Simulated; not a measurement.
**Effect of uniaxial strain ε_xx = −0.43 % on Ti3Al**

The reference is Ti3Al (space group P6_3/mmc, No. 194; a = 5.747 Å, c = 4.632 Å). Axes: x lies along a and z along c of the hexagonal cell.

Perturbation: the cell is compressed by 0.43 % along x with no lateral relaxation; the atoms relax in the strained cell.

All numbers come from an electronic-structure code, r2SCAN, PAW, cutoff 500 eV, spin-orbit coupling left out, earlier PAW set. Γ-centred 10×10×10 mesh, Fermi–Dirac width 0.05 eV.

- Volume per atom: 16.49 Å³ (base 16.56 Å³)
- Space group: Cmcm (No. 63) (base P6_3/mmc (No. 194))
- Shortest interatomic distance: 2.805 Å (base 2.813 Å)
- Energy relative to the base (free energy F): +0.2 meV/atom
- Pressure (mean of the normal stresses, compression positive): 0.5 GPa (base 0.0 GPa)
- Band gap: zero (base zero)
- Stress (xx, yy, zz, yz, xz, xy; compression positive): (0.9, 0.4, 0.3, 0.0, 0.0, 0.0) GPa (rough)

Final structure:

```
Ti3Al
1.0
    5.72266     0.00000     0.00000
   -2.86133     4.97737     0.00000
    0.00000     0.00000     4.63190
Ti Al
6 2
Direct
  0.82922   0.65845   0.25000
  0.17011   0.83033   0.75000
  0.33978   0.16967   0.25000
  0.17078   0.34155   0.75000
  0.82989   0.16967   0.25000
  0.66022   0.83033   0.75000
  0.33335   0.66671   0.25000
  0.66665   0.33329   0.75000
```

Without a gap, meshes like the base's 10×10×10 leave anisotropic stresses uncertain by several tenths of a GPa, and small strain energies with them. No phonon test of stability was made. All final runs are without spin polarisation.
